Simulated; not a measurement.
Take BeSe in the zinc blende structure (space group F-43m, No. 216) as the base.

```
BeSe
1.0
    0.00000     2.58101     2.58101
    2.58101     0.00000     2.58101
    2.58101     2.58101     0.00000
Se Be
1 1
Cartesian
  1.29050   1.29050   1.29050
  0.00000   0.00000   0.00000
```

Cartesian axes are those of the cell as printed.

The values are results of r2SCAN/PAW, no spin-orbit coupling, not measurements.

Base values:

| Quantity | Result |
|---|---|
| Band gap | 3.12 eV |
| Pressure | 0.00 GPa |
| Valence-band top at Γ | 0.00, 0.00, 0.00 eV |

Modification: compressive biaxial strain of 3.91 % in the plane normal to [111], as in epitaxy on a mismatched substrate; the out-of-plane cell vector and the atoms relax.

Problem. How does this affect the energy relative to the base, out-of-plane strain, band gap, pressure and valence-band top at Γ?

Solution. The energy grows by 35 meV/atom; the out-of-plane strain comes out as +1.53 %; the band gap drops by 0.38 eV to 2.74 eV; the pressure (mean of the normal stresses, compression positive) goes from zero to 5.95 GPa; the valence-band top at Γ (three highest levels, from the VBM) becomes 0.00, 0.00, -0.55 eV (base: 0.00, 0.00, 0.00 eV).

Semilocal Kohn–Sham gaps tend to fall short of experiment. Whether these cells are dynamically stable was not tested.
